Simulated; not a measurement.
Start of a relaxation of In(As,Sb) alloy cell In2AsSb (zinc blende start), prepared with a machine-learned potential:

```yaml
crystal:
  lattice:
    - [-6.41247, 6.41151, 6.41151]
    - [6.41247, -6.41151, 6.41151]
    - [6.41247, 6.41151, -6.41151]
  atoms:
    - { symbol: In, position: [0.00000, 0.23703, 0.73703] }
    - { symbol: In, position: [0.00000, 0.48703, 0.48703] }
    - { symbol: In, position: [0.00000, 0.73703, 0.23703] }
    - { symbol: In, position: [0.25000, 0.01297, 0.76297] }
    - { symbol: In, position: [0.00000, 0.98703, 0.98703] }
    - { symbol: In, position: [0.25000, 0.26297, 0.51297] }
    - { symbol: In, position: [0.25000, 0.51297, 0.26297] }
    - { symbol: In, position: [0.50000, 0.73703, 0.73703] }
    - { symbol: In, position: [0.25000, 0.76297, 0.01297] }
    - { symbol: In, position: [0.50000, 0.98703, 0.48703] }
    - { symbol: In, position: [0.50000, 0.23703, 0.23703] }
    - { symbol: In, position: [0.75000, 0.51297, 0.76297] }
    - { symbol: In, position: [0.50000, 0.48703, 0.98703] }
    - { symbol: In, position: [0.75000, 0.76297, 0.51297] }
    - { symbol: In, position: [0.75000, 0.01297, 0.26297] }
    - { symbol: In, position: [0.75000, 0.26297, 0.01297] }
    - { symbol: Sb, position: [0.25000, 0.50000, 0.00000] }
    - { symbol: Sb, position: [0.25000, 0.75000, 0.75000] }
    - { symbol: Sb, position: [0.25000, 0.00000, 0.50000] }
    - { symbol: As, position: [0.50000, 0.25000, 0.00000] }
    - { symbol: Sb, position: [0.25000, 0.25000, 0.25000] }
    - { symbol: As, position: [0.50000, 0.50000, 0.75000] }
    - { symbol: As, position: [0.50000, 0.75000, 0.50000] }
    - { symbol: Sb, position: [0.75000, 0.00000, 0.00000] }
    - { symbol: As, position: [0.50000, 0.00000, 0.25000] }
    - { symbol: Sb, position: [0.75000, 0.25000, 0.75000] }
    - { symbol: Sb, position: [0.75000, 0.50000, 0.50000] }
    - { symbol: As, position: [0.00000, 0.75000, 0.00000] }
    - { symbol: Sb, position: [0.75000, 0.75000, 0.25000] }
    - { symbol: As, position: [0.00000, 0.00000, 0.75000] }
    - { symbol: As, position: [0.00000, 0.25000, 0.50000] }
    - { symbol: As, position: [0.00000, 0.50000, 0.25000] }
```

Method: PBE (plane waves to 420 eV, PAW). Spin–orbit coupling is left out. Its k-point mesh 3×3×3, Fermi–Dirac width 0.01 eV.

Held fixed: nothing of the cell; free forces relaxed under 0.03 eV/Å.

Question: What does it relax into, and how much energy is released?

Answer: The energy falls by 0.272 eV, and the end has space group P-4m2, which the start had and the run cannot lower.

```yaml
crystal:
  lattice:
    - [-6.42022, 6.40728, 6.40728]
    - [6.42022, -6.40728, 6.40728]
    - [6.42022, 6.40728, -6.40728]
  atoms:
    - { symbol: In, position: [0.00000, 0.24173, 0.74173] }
    - { symbol: In, position: [0.00000, 0.49173, 0.49173] }
    - { symbol: In, position: [0.00000, 0.74173, 0.24173] }
    - { symbol: In, position: [0.25000, 0.00827, 0.75827] }
    - { symbol: In, position: [0.00000, 0.99173, 0.99173] }
    - { symbol: In, position: [0.25000, 0.25827, 0.50827] }
    - { symbol: In, position: [0.25000, 0.50827, 0.25827] }
    - { symbol: In, position: [0.50000, 0.74173, 0.74173] }
    - { symbol: In, position: [0.25000, 0.75827, 0.00827] }
    - { symbol: In, position: [0.50000, 0.99173, 0.49173] }
    - { symbol: In, position: [0.50000, 0.24173, 0.24173] }
    - { symbol: In, position: [0.75000, 0.50827, 0.75827] }
    - { symbol: In, position: [0.50000, 0.49173, 0.99173] }
    - { symbol: In, position: [0.75000, 0.75827, 0.50827] }
    - { symbol: In, position: [0.75000, 0.00827, 0.25827] }
    - { symbol: In, position: [0.75000, 0.25827, 0.00827] }
    - { symbol: Sb, position: [0.25000, 0.50000, 0.00000] }
    - { symbol: Sb, position: [0.25000, 0.75000, 0.75000] }
    - { symbol: Sb, position: [0.25000, 0.00000, 0.50000] }
    - { symbol: As, position: [0.50000, 0.25000, 0.00000] }
    - { symbol: Sb, position: [0.25000, 0.25000, 0.25000] }
    - { symbol: As, position: [0.50000, 0.50000, 0.75000] }
    - { symbol: As, position: [0.50000, 0.75000, 0.50000] }
    - { symbol: Sb, position: [0.75000, 0.00000, 0.00000] }
    - { symbol: As, position: [0.50000, 0.00000, 0.25000] }
    - { symbol: Sb, position: [0.75000, 0.25000, 0.75000] }
    - { symbol: Sb, position: [0.75000, 0.50000, 0.50000] }
    - { symbol: As, position: [0.00000, 0.75000, 0.00000] }
    - { symbol: Sb, position: [0.75000, 0.75000, 0.25000] }
    - { symbol: As, position: [0.00000, 0.00000, 0.75000] }
    - { symbol: As, position: [0.00000, 0.25000, 0.50000] }
    - { symbol: As, position: [0.00000, 0.50000, 0.25000] }
```
